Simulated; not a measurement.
Effect of O vacancy on ZrO2

Base system: an 18-atom supercell of ZrO₂ in the fluorite structure (space group Fm-3m, No. 225; a = 5.089 Å) at its relaxed geometry.

The change: one O atom is removed, atoms relaxed at fixed cell, starting from a slightly rattled geometry.

Level of theory: r2SCAN, PAW, cutoff 500 eV, no SOC. k-mesh 5×4×5 (Γ-centred); smearing 0.01 eV (Fermi–Dirac).

```json
[
 {"quantity": "gap of the supercell", "base": "3.89 eV", "changed": "1.14 eV", "shift": "-2.75 eV"},
 {"quantity": "total moment of the cell", "base": "–", "changed": "0.0 μB", "shift": "–"},
 {"quantity": "largest displacement of a host atom from its site in the perfect cell", "base": "–", "changed": "0.23 Å", "shift": "–"},
 {"quantity": "mean distance from the defect site to its nearest host atoms", "base": "2.20 Å", "changed": "2.15 Å", "shift": "-0.05 Å"}
]
```

Cost of the whole job for the changed cell (relaxation, final SCF and bands): about 30 core-minutes (a rough figure).

In so small a cell the defect repeats every few ångströms: this is an ordered compound, not a dilute defect. The starting moments died away wholly for the O vacancy; a magnetic solution of other energy may exist. The defect cell is spin-polarised and ends with 0.0 μB. This is not the structure that ZrO2 has at room temperature and ambient pressure. Cubic ZrO2 is unstable at 0 K against shifts of its O atoms, and only symmetry holds the perfect cell in place. The defect cell was free to distort, so its displacements and the change of gap can include this distortion of the host besides the effect of the vacancy itself.
